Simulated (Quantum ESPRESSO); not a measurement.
Input and output of a self-consistent single point for Ni3Si (Pm-3m, 4 atoms in the cell) (Quantum ESPRESSO)

Method: PBE, PSlibrary PAW (PBE) pseudopotentials (plane waves; Quantum ESPRESSO).

This input was run:

```fortran
&control
   calculation = 'scf',
   prefix = 'scf',
   outdir = './tmp',
   pseudo_dir = './',
   tprnfor = .true.,
   tstress = .true.,
/
&system
   ibrav = 0,
   nat = 4,
   ntyp = 2,
   ecutwfc = 50,
   ecutrho = 300,
   occupations = 'smearing',
   smearing = 'fermi-dirac',
   degauss = 0.0036749,
/
&electrons
   conv_thr = 1.0d-10,
/
ATOMIC_SPECIES
Si    28.0850  Si.pbe-n-kjpaw_psl.1.0.0.UPF
Ni    58.6934  Ni.pbe-n-kjpaw_psl.1.0.0.UPF
CELL_PARAMETERS angstrom
   3.51807300     0.00000000     0.00000000
   0.00000000     3.51807300     0.00000000
   0.00000000     0.00000000     3.51807300
ATOMIC_POSITIONS crystal
Si    0.00000000    0.00000000    0.00000000
Ni    0.00000000    0.50000000    0.50000000
Ni    0.50000000    0.00000000    0.50000000
Ni    0.50000000    0.50000000    0.00000000
K_POINTS automatic
9 9 9  0 0 0
```

Log, with long lists cut:

```
     file Si.pbe-n-kjpaw_psl.1.0.0.UPF: wavefunction(s)  3S 3P renormalized
     file Ni.pbe-n-kjpaw_psl.1.0.0.UPF: wavefunction(s)  4S 3D renormalized
     Message from routine setup:
     using ibrav=0 with symmetry is DISCOURAGED, use correct ibrav instead
     G-vector sticks info
     --------------------
     sticks:   dense  smooth     PW     G-vecs:    dense   smooth      PW
     Sum        1049     697    221                25677    13949    2373

     bravais-lattice index     =            0
     lattice parameter (alat)  =       6.6482  a.u.
     unit-cell volume          =     293.8402 (a.u.)^3
     number of atoms/cell      =            4
     number of atomic types    =            2
     number of electrons       =        34.00
     number of Kohn-Sham states=           21
     kinetic-energy cutoff     =      50.0000  Ry
     charge density cutoff     =     300.0000  Ry
     scf convergence threshold =      1.0E-10
     mixing beta               =       0.7000
     number of iterations used =            8  plain     mixing
     Exchange-correlation= SLA  PW   PBX  PBC
                           (   1   4   3   4   0   0   0)

     crystal axes: (cart. coord. in units of alat)
               a(1) = (   1.000000   0.000000   0.000000 )
               a(2) = (   0.000000   1.000000   0.000000 )
               a(3) = (   0.000000   0.000000   1.000000 )

     reciprocal axes: (cart. coord. in units 2 pi/alat)
               b(1) = (  1.000000  0.000000  0.000000 )
               b(2) = (  0.000000  1.000000  0.000000 )
               b(3) = (  0.000000  0.000000  1.000000 )

     ./Si.pbe-n-kjpaw_psl.1.0.0.UPF
     Pseudo is Projector augmented-wave + core cor, Zval =  4.0
     Shape of augmentation charge: PSQ
     Using radial grid of 1141 points,  6 beta functions with:
     Q(r) pseudized with 0 coefficients

     ./Ni.pbe-n-kjpaw_psl.1.0.0.UPF
     Pseudo is Projector augmented-wave + core cor, Zval = 10.0
     Shape of augmentation charge: PSQ
     Using radial grid of 1195 points,  6 beta functions with:
     Q(r) pseudized with 0 coefficients

     atomic species   valence    mass     pseudopotential
     Si                4.00    28.08500     Si( 1.00)
     Ni               10.00    58.69340     Ni( 1.00)

     48 Sym. Ops., with inversion, found

   Cartesian axes

     site n.     atom                  positions (alat units)
         1        Si     tau(   1) = (   0.0000000   0.0000000   0.0000000  )
         2        Ni     tau(   2) = (   0.0000000   0.5000000   0.5000000  )
         3        Ni     tau(   3) = (   0.5000000   0.0000000   0.5000000  )
         4        Ni     tau(   4) = (   0.5000000   0.5000000   0.0000000  )

     number of k points=    35  Fermi-Dirac smearing, width (Ry)=  0.0037
                       cart. coord. in units 2pi/alat
        k(    1) = (   0.0000000   0.0000000   0.0000000), wk =   0.0027435
        k(    2) = (   0.0000000   0.0000000   0.1111111), wk =   0.0164609
        k(    3) = (   0.0000000   0.0000000   0.2222222), wk =   0.0164609
   [... 32 lines left out ...]

     Dense  grid:    25677 G-vectors     FFT dimensions: (  40,  40,  40)

     Smooth grid:    13949 G-vectors     FFT dimensions: (  30,  30,  30)

     Initial potential from superposition of free atoms

     starting charge      33.9987, renormalised to      34.0000

     Self-consistent Calculation

     iteration #  1     ecut=    50.00 Ry     beta= 0.70
     Davidson diagonalization with overlap
     ethr =  1.00E-02,  avg # of iterations =  3.4

     total energy              =    -603.70013753 Ry
     estimated scf accuracy    <       0.34012570 Ry

     iteration #  2     ecut=    50.00 Ry     beta= 0.70
     Davidson diagonalization with overlap
     ethr =  1.00E-03,  avg # of iterations =  5.8

     total energy              =    -603.60920919 Ry
     estimated scf accuracy    <       3.15481151 Ry

     iteration #  3     ecut=    50.00 Ry     beta= 0.70
     Davidson diagonalization with overlap
     ethr =  1.00E-03,  avg # of iterations =  3.2

     total energy              =    -603.95684401 Ry
     estimated scf accuracy    <       0.04470969 Ry

   [... 8 blocks of this kind left out ...]

     iteration # 12     ecut=    50.00 Ry     beta= 0.70
     Davidson diagonalization with overlap
     ethr =  2.64E-12,  avg # of iterations =  2.6

     total energy              =    -603.97600532 Ry
     estimated scf accuracy    <          3.3E-10 Ry

     iteration # 13     ecut=    50.00 Ry     beta= 0.70
     Davidson diagonalization with overlap
     ethr =  9.59E-13,  avg # of iterations =  1.9

     End of self-consistent calculation

          k = 0.0000 0.0000 0.0000 (  1743 PWs)   bands (ev):

     1.9690   9.0329   9.8765   9.8765  10.4000  10.4000  10.4000  12.3914
    12.3914  12.3914  12.9585  12.9585  12.9585  13.3083  13.3083  13.6379
    13.9604  13.9604  13.9604  18.6006  20.1528

          k = 0.0000 0.0000 0.1111 (  1775 PWs)   bands (ev):

     2.1119   9.0455   9.6681   9.9784  10.3851  10.3851  10.4416  12.1114
    12.1114  12.3454  12.5693  13.1102  13.1102  13.3042  13.3103  13.5788
    13.9606  14.2207  14.2207  18.8921  20.1252

   [... 33 blocks of this kind left out ...]

     the Fermi energy is    13.9351 ev

!    total energy              =    -603.97600532 Ry
     estimated scf accuracy    <          3.9E-13 Ry
     smearing contrib. (-TS)   =      -0.00126576 Ry
     internal energy E=F+TS    =    -603.97473956 Ry

     The total energy is F=E-TS. E is the sum of the following terms:
     one-electron contribution =     -43.89579838 Ry
     hartree contribution      =      70.77362002 Ry
     xc contribution           =    -131.63570084 Ry
     ewald contribution        =    -208.46322999 Ry
     one-center paw contrib.   =    -290.75363038 Ry

     convergence has been achieved in  13 iterations

     Forces acting on atoms (cartesian axes, Ry/au):

     atom    1 type  1   force =     0.00000000    0.00000000    0.00000000
   [... zero for the other atoms too ...]

     Total force =     0.000000     Total SCF correction =     0.000000

          total   stress  (Ry/bohr**3)                   (kbar)     P=      -26.07
  -0.00017724   0.00000000   0.00000000          -26.07        0.00        0.00
   0.00000000  -0.00017724   0.00000000            0.00      -26.07        0.00
   0.00000000   0.00000000  -0.00017724            0.00        0.00      -26.07

   JOB DONE.
```

The run converged in 13 iterations.

The starting cell has typed, rounded lattice constants, without a prior relaxation at this level. Its lattice was rescaled by a random factor within 2.5 % of one. Spin polarisation is off.
